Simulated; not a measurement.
AuAl2: stress against strain

AuAl2 (fluorite, Fm-3m, 18.555 Å³/atom at rest) under an equal strain ε in the (111) plane with the normal axis free, as in a coherent film. PBE in a plane-wave DFT program (PAW, default set), 420 eV, 17×17×17 Γ-centred mesh, Fermi-Dirac smearing 0.10 eV; ions are relaxed within the symmetry of each cell. Stress is positive for a compressed cell.

Here s stands for strain and y for stress xx.

```csv
strain (%),stress xx (GPa)
-2.50,?
-1.25,2.31
-0.83,1.53
-0.42,0.77
0.00,0.00
0.42,-0.76
0.83,-1.50
1.25,-2.24
```

Q: Using a straight line, estimate the missing y at s = -2.50 from the other rows, showing the fit.

A: Means: s 0, y 0.016. About the means, the sum of products is -8.8450 and the sum of squares of s is 4.8556; the slope is their ratio. Least squares gives y = 0.016 - 1.8216·s. Residuals (row less fit): 0.017, 0.002, -0.011, -0.016, -0.011, -0.004, 0.021; standard error 0.016 (degrees of freedom: 5). The slope gives the biaxial elastic modulus of this plane = 182 ± 0.7 GPa. At the withheld row, y = 0.016 - 1.8216 × (-2.50) = 4.570 GPa. The calculation gives 4.65 GPa, 0.080 GPa above the prediction (1.2 % of the range of y in the table). The row lies outside the fitted rows, so this is an extrapolation. From the scatter of the fitted rows alone, a prediction at this place has a standard error of 0.025 GPa, so the miss is 3.2 times that.

One order more, fitted to all 13 runs of the series, follows each within 0.02, so the miss is the next term of a smooth law. In a metal these values are sensitive to mesh and smearing; energies are taken to zero smearing, stresses follow the free energy. Rows are the converged runs of the series near zero and its far end; series whose fitted rows scatter by over a few per cent of the range, as at a crossing or softening among them, aren't shown in this form. Most that stay on the fit to the last digits aren't either.
